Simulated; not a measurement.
# How far PBE and r2SCAN part for Na2CO3

The parent structure is Na2CO3 (space group P6_3/mmc, No. 194; a = 5.2755 Å, c = 6.3551 Å; a cell from a computed database, its experimental status unchecked).

(Cell as relaxed with PBE.)

Levels (PAW): PBE (420 eV, no spin-orbit coupling); r2SCAN (500 eV, scalar-relativistic without spin-orbit coupling).

Each level relaxes its own structure.

| quantity | PBE | r2SCAN |
|---|---|---|
| volume per atom | 12.76 Å³ | 12.04 Å³ |
| lattice parameter a | 5.276 Å | 5.216 Å |
| lattice parameter c | 6.355 Å | 6.132 Å |
| band gap | 3.18 eV | 3.98 eV |
| gap character | direct at Γ | direct at Γ |
| electron mass | 0.61 mₑ | 0.56 mₑ along c, 0.63 mₑ across |

PBE's volume per atom lies 0.726 Å³ above r2SCAN's (6.0 %); PBE's lattice parameter a lies 0.060 Å above r2SCAN's (1.1 %); PBE's lattice parameter c lies 0.2236 Å above r2SCAN's (3.6 %); PBE's band gap lies 0.80 eV below r2SCAN's; the two agree on the gap character. Neither level is exact; r2SCAN is the comparison here, not a measurement.

Masses are band curvatures over ±0.01 Å⁻¹ around the edge. Stability against distortions was not tested.
